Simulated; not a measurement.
## KI: response to strain

Base system: KI in the rock salt structure (space group Fm-3m, No. 225; a = 7.1824 Å). Axes: x, y, z lie along the cube axes.

Strains are applied to the cell and any free atomic positions relax; under biaxial strain the out-of-plane vector relaxes too.

Calculations: plane-wave PAW DFT at the PBE level (unnamed code 420 eV), spin-orbit coupling left out.

Candidates:
(a) biaxial strain +2.08 %, plane normal [111], relaxed out of plane
(b) biaxial strain −1.67 %, plane normal [111], relaxed out of plane
(c) biaxial strain +0.42 %, plane normal [111], relaxed out of plane
(d) biaxial strain +2.50 %, plane normal [111], relaxed out of plane

Base values:

```
Property   Result
--------  -------
Band gap  3.86 eV
```

Order them by band gap, lowest first.

(d) biaxial strain +2.50 %, plane normal [111], relaxed out of plane (3.72 eV), (a) biaxial strain +2.08 %, plane normal [111], relaxed out of plane (3.74 eV), (c) biaxial strain +0.42 %, plane normal [111], relaxed out of plane (3.83 eV), (b) biaxial strain −1.67 %, plane normal [111], relaxed out of plane (3.86 eV)

Spin-orbit coupling, missing from the scalar runs, can matter with I. Whether these cells are dynamically stable was not tested.
